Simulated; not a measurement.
A computed series for BN: response to strain

Take BN (space group P6_3/mmc, No. 194; layered, stacked along the Cartesian z axis) as the base.

```xyz
4
Lattice="2.5064 0.0000 0.0000 -1.2532 2.1706 0.0000 0.0000 0.0000 6.6147" Properties=species:S:1:pos:R:3 pbc="T T T"
B      1.2532     0.7235     4.9610
B      0.0000     1.4471     1.6537
N      0.0000     1.4471     4.9610
N      1.2532     0.7235     1.6537
```

Cartesian axes are those of the cell as printed.

Strains are applied to the cell and any free atomic positions relax; under biaxial strain the out-of-plane vector relaxes too.

Level of theory: Kohn–Sham DFT with the PBE-D3(BJ) functional, run with PAW and 420 eV plane waves, no spin-orbit coupling.

Notes on the quantities. pressure: mean of the normal stresses, compression positive. gap character: the second in-plane vector of the strained runs' cells is the sum of the base cell's two, so (0.267, 1/3, 0) in the base and (0.267, -0.400, 0) under strain are the same k-point, near K. Band edges are read at sampled k-points, so small shifts of the valence-band edge near K are not resolved. The −0.60 % row has its valence-band edge at a different sampled point from the other rows, so its band gap is not strictly comparable with theirs, and a change as small as that from the base to this row can come from the sampling.

```csv
change,out-of-plane strain,band gap,smallest direct gap,gap character,pressure
base,–,4.24 eV,4.64 eV,"indirect, k = (0.267, 1/3, 0) in the run's primitive reciprocal basis → M",0.00 GPa
"biaxial strain −3.00 %, plane normal [001], relaxed out of plane",-0.52 %,4.39 eV,4.87 eV,"indirect, k = (0.267, -0.400, 0) in the run's primitive reciprocal basis → M",25.26 GPa
"biaxial strain −2.40 %, plane normal [001], relaxed out of plane",-0.39 %,4.36 eV,4.82 eV,"indirect, k = (0.267, -0.400, 0) in the run's primitive reciprocal basis → M",19.55 GPa
"biaxial strain −1.80 %, plane normal [001], relaxed out of plane",-0.29 %,4.33 eV,4.78 eV,"indirect, k = (0.267, -0.400, 0) in the run's primitive reciprocal basis → M",14.20 GPa
"biaxial strain −0.60 %, plane normal [001], relaxed out of plane",-0.09 %,4.25 eV,4.68 eV,"indirect, K–Γ (9 % along) → M",4.44 GPa
```

No phonon test of stability was made.
